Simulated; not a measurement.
The starting structures come from a database of crystals and need not be the phases stable at ambient conditions.

Here is the system:

```yaml
crystal:
  lattice:
    - [5.69651, 0.00000, 0.00000]
    - [-2.84825, 4.93332, 0.00000]
    - [2.84826, 1.64444, 2.33556]
  atoms:
    - { symbol: Ba, position: [0.99972, 0.99986, 0.00042] }
    - { symbol: Ti, position: [0.97334, 0.48667, 0.53999] }
    - { symbol: O, position: [0.53133, 0.02028, 0.95762] }
    - { symbol: O, position: [0.02210, 0.51105, 0.95762] }
    - { symbol: O, position: [0.53133, 0.51105, 0.95762] }
```

Space group of this cell: R3m. The cell is taken as given; by r2SCAN its mean pressure is -1.8 GPa.

The current runs along the normal of the first two printed vectors, the (001) plane. All runs by the program, plane waves and PAW, without spin-orbit coupling; the base is r2SCAN.

```csv
run,mean pressure (GPa),gap (eV),mid-gap κ (1/Å)
base,-1.8,2.75,0.379
all lengths scaled by 0.98,9.7,?,0.380
all lengths scaled by 1.02,-10.4,?,0.377
lda in place of r2scan,-9.3,2.31,0.350
"lengths across the current scaled by 0.98, ions clamped",5.8,2.87,0.379
"lengths across the current scaled by 1.02, ions clamped",-7.9,2.61,0.378
"lengths along the current scaled by 0.97, ions clamped",3.4,2.81,0.380
"lengths along the current scaled by 1.03, ions clamped",-6.1,2.65,0.377
pbesol in place of r2scan,-4.6,?,?
```

Question: Complete the blanks.

Answer: 
- all lengths scaled by 0.98, gap (eV): 2.94
- all lengths scaled by 1.02, gap (eV): 2.57
- pbesol in place of r2scan, gap (eV): 2.36
- pbesol in place of r2scan, mid-gap κ (1/Å): 0.352
